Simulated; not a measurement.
**SrO under a change: uniaxial strain ε_zz = −2.50 %**

Start from SrO in the rock salt structure (space group Fm-3m, No. 225; a = 5.195 Å). Axes: x, y, z lie along the cube axes.

One thing is altered: uniaxial strain ε_zz = −2.50 %, all other strain components held at zero; the atoms relax in the strained cell.

The values are results of PBE (plane waves to 420 eV, PAW, without spin-orbit coupling), not measurements. Γ-centred 11×11×11 mesh, Fermi–Dirac width 0.05 eV.

| quantity | base | changed | shift |
|---|---|---|---|
| volume per atom | 17.52 Å³ | 17.09 Å³ | -0.438 Å³ |
| space group | Fm-3m (No. 225) | I4/mmm (No. 139) | – |
| shortest interatomic distance | 2.597 Å | 2.533 Å | -0.0649 Å |
| energy relative to the base (free energy F) | 0 meV/atom | +6.1 meV/atom | +6.1 meV/atom |
| pressure (mean of the normal stresses, compression positive) | 0.00 GPa | 2.40 GPa | +2.40 GPa |
| band gap (an upper bound: an edge found on the path is not a true extremum; the changed cell) | 3.33 eV | 3.19 eV | -0.133 eV |
| stress (xx, yy, zz, yz, xz, xy; compression positive) | – | (1.25, 1.25, 4.72, 0.00, 0.00, 0.00) GPa | – |

Final structure:

```xyz
2
Lattice="0.0000 2.5975 2.5325 2.5975 0.0000 2.5325 2.5975 2.5975 0.0000" Properties=species:S:1:pos:R:3 pbc="T T T"
Sr     0.0000     0.0000     0.0000
O      2.5975     2.5975     2.5325
```

Stability against distortions was not tested.

The program is a code for electronic structure.
